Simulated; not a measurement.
Start of a relaxation of (SrTiO3)3/(LaAlO3)1 cubic perovskite (001) superlattice on LaAlO3 (LaAlO3 held in this type, which need not be the stable form; untilted, as the cell's symmetry holds it, where a distortion can lie lower):

```xyz
20
Lattice="3.8123 0.0000 0.0000 0.0000 3.8123 0.0000 0.0000 0.0000 15.9128" Properties=species:S:1:pos:R:3 pbc="T T T"
Sr     0.0000     0.0000     0.0000
O      1.9062     1.9062     0.0000
Ti     1.9062     1.9062     2.0167
O      1.9062     0.0000     2.0167
O      0.0000     1.9062     2.0167
Sr     0.0000     0.0000     4.0335
O      1.9062     1.9062     4.0335
Ti     1.9062     1.9062     6.0502
O      1.9062     0.0000     6.0502
O      0.0000     1.9062     6.0502
Sr     0.0000     0.0000     8.0670
O      1.9062     1.9062     8.0670
Ti     1.9062     1.9062    10.0837
O      1.9062     0.0000    10.0837
O      0.0000     1.9062    10.0837
La     0.0000     0.0000    12.0452
O      1.9062     1.9062    12.0452
Al     1.9062     1.9062    13.9513
O      1.9062     0.0000    13.9513
O      0.0000     1.9062    13.9513
```

All values below come from PBE (plane waves to 420 eV, PAW). No spin–orbit coupling; the runs are not spin-polarised. Its k-point mesh 10×10×3, Fermi–Dirac width 0.05 eV.

Held fixed: cell quantities a, b, angles; free forces relaxed under 0.02 eV/Å.

What does it relax into, and how much energy is released?

The energy falls by 0.701 eV, and the end has space group P4mm, which the start had and the run cannot lower.

```xyz
20
Lattice="3.8123 0.0000 0.0000 0.0000 3.8123 0.0000 0.0000 0.0000 16.1492" Properties=species:S:1:pos:R:3 pbc="T T T"
Sr     0.0000     0.0000    -0.1519
O      1.9062     1.9062     0.0264
Ti     1.9062     1.9062     1.8827
O      1.9062     0.0000     2.0943
O      0.0000     1.9062     2.0943
Sr     0.0000     0.0000     3.9616
O      1.9062     1.9062     4.1539
Ti     1.9062     1.9062     6.0069
O      1.9062     0.0000     6.2120
O      0.0000     1.9062     6.2120
Sr     0.0000     0.0000     8.0671
O      1.9062     1.9062     8.2815
Ti     1.9062     1.9062    10.1557
O      1.9062     0.0000    10.3478
O      0.0000     1.9062    10.3478
La     0.0000     0.0000    12.3066
O      1.9062     1.9062    12.2636
Al     1.9062     1.9062    14.1663
O      1.9062     0.0000    14.1583
O      0.0000     1.9062    14.1583
```
